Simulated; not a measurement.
**Response to strain in Mg3Sb2**

Start from Mg₃Sb₂ (space group P-3m1, No. 164; a = 4.596 Å, c = 7.272 Å). Axes: x lies along a and z along c of the hexagonal cell.

Strains are applied to the cell and any free atomic positions relax; under biaxial strain the out-of-plane vector relaxes too.

All numbers come from PBE (plane waves to 420 eV, PAW, no spin-orbit coupling), earlier PAW set.

Notes on the quantities. pressure: mean of the normal stresses, compression positive.

| change | pressure | shortest interatomic distance |
|---|---|---|
| base | 0.01 GPa | 2.847 Å |
| biaxial strain +1.36 %, plane normal [001], relaxed out of plane | ___ | ___ |
| uniaxial strain ε_zz = +0.90 % | ___ | ___ |
| tensor shear ε_xy = +0.46 % | 0.01 GPa | 2.846 Å |

**Question.** Complete the table.

**Answer.** 
- biaxial strain +1.36 %, plane normal [001], relaxed out of plane, pressure: -0.8 GPa
- biaxial strain +1.36 %, plane normal [001], relaxed out of plane, shortest interatomic distance: 2.871 Å
- uniaxial strain ε_zz = +0.90 %, pressure: -0.34 GPa
- uniaxial strain ε_zz = +0.90 %, shortest interatomic distance: 2.850 Å

Stability against distortions was not tested. The final runs are not spin-polarised.

The program is a first-principles code.
